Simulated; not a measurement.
The parent structure is Mg2Sn (space group Fm-3m, No. 225; a = 6.746 Å).

The change: every lattice vector is stretched by 1.23 %, atoms relaxed at fixed cell.

Levels (PAW): PBEsol (420 eV, no spin-orbit coupling); r2SCAN (500 eV, no SOC).

The geometry is relaxed with PBEsol.

| Quantity | Value |
|---|---|
| PBEsol pressure | -1.5 GPa |
| PBEsol gap character | absent |
| PBEsol band gap | zero |

Question: How does going to r2SCAN change the electron mass, pressure, gap character and band gap?

Answer: The electron mass amounts to 1.0 mₑ along k, 0.14 mₑ across (at X); the pressure rises by 0.2 GPa to -1.3 GPa; the gap character goes from absent to indirect, Γ → X; the band gap goes from zero to 0.14 eV.

Single points use the geometry relaxed with PBEsol. Their cutoffs differ, which shifts pressures a little. The cells carry an imposed strain or load. Effective masses come from finite differences of ±0.01 Å⁻¹. Along k means along the line from Γ to the band edge. No phonon test of stability was made.
